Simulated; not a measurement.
Levels about the gap of amorphous Hf₁₈O₃₅H (54 atoms in a cell of 691 Å³, 9.07 g/cm³; zone centre alone, so wide bands show as single levels with stretches between that a denser mesh fills), at the geometry that PBE relaxed, where it gives -1.3 GPa on a denser mesh. The participation number counts the atoms over which a state spreads; weights are charges in smoothed Voronoi cells. The levels come from a single point, so bond lengths are those of that geometry. Method of the levels: PBE, scalar-relativistic without spin-orbit coupling. Sampling: the zone centre alone; Fermi-Dirac width 0.02 eV; collinear spin, started from a total moment of 1 μB (at the end a net moment of 1.0 μB). The usual formal charges leave 3 electrons over, so the level spacing at the Fermi energy parts defect or band states and needn't be the band gap. In the spin-polarised cell the level spacing at the Fermi energy can part levels of unlike spin. The spacing is well above the smearing width, but it is a value of this cell at the zone centre alone.

A CHGNet melt-quench gave the starting glass, which DFT then relaxed. O atoms were pushed apart under 1.9 Å during the dynamics, to hinder bonds among them. The hot cell started wider than the set density and was brought back towards it in steps. It is the lowest in DFT energy of 4 quenches. It is a model cell: composition and starting density were chosen by hand, and all elements were melted together. No dispersion term was used. Its density started from a set value of 9.07 and ended at 9.07 g/cm³. The quench (nominally 760 K/ps over its main leg) was far faster than any real one, so the model tends to hold more defects than a real film. Values belong to this one cell and scatter from quench to quench. The volume was held where the preparation left it, at a PBE pressure of -1.3 GPa (tension). Stress components on the final sampling reach 3.0 GPa. On a 2×2×2 Γ-centred mesh force components of up to 0.32 eV/Å stay, since the relaxation ran on the zone centre alone. Cycles of charging lowered its energy after that relaxation.

```tsv
E - E(highest filled), eV	filling	spin	participation number	largest on	weight O	weight Hf	weight H
-3.15	filled	up	7.4	O, 3 neighbours	0.94	0.06	0.00
-3.14	filled	dn	7.3	O, 3 neighbours	0.94	0.05	0.00
-3.10	filled	up	5.5	O, 3 neighbours	0.96	0.04	0.00
-3.10	filled	dn	5.5	O, 3 neighbours	0.96	0.04	0.00
-1.15	filled	up	6.0	Hf, 7 neighbours	0.31	0.69	0.00
-0.93	filled	dn	6.1	Hf, 7 neighbours	0.30	0.70	0.00
0.00	filled	up	10.0	Hf, 7 neighbours	0.38	0.62	0.00
0.45	empty	dn	13.2	Hf, 7 neighbours	0.37	0.62	0.00
0.90	empty	up	25.6	Hf, 9 neighbours	0.41	0.59	0.01
0.94	empty	dn	23.3	Hf, 9 neighbours	0.41	0.59	0.01
1.02	empty	up	25.4	Hf, 7 neighbours	0.38	0.62	0.00
1.07	empty	dn	27.8	Hf, 6 neighbours	0.38	0.62	0.00
1.07	empty	up	21.6	Hf, 6 neighbours	0.39	0.61	0.00
1.10	empty	dn	23.4	Hf, 6 neighbours	0.39	0.61	0.00
```

Most localised among these is the filled level at -3.10 eV, on a O atom, which has 3 neighbours (Hf 2.03 Å, Hf 2.22 Å, Hf 2.25 Å).
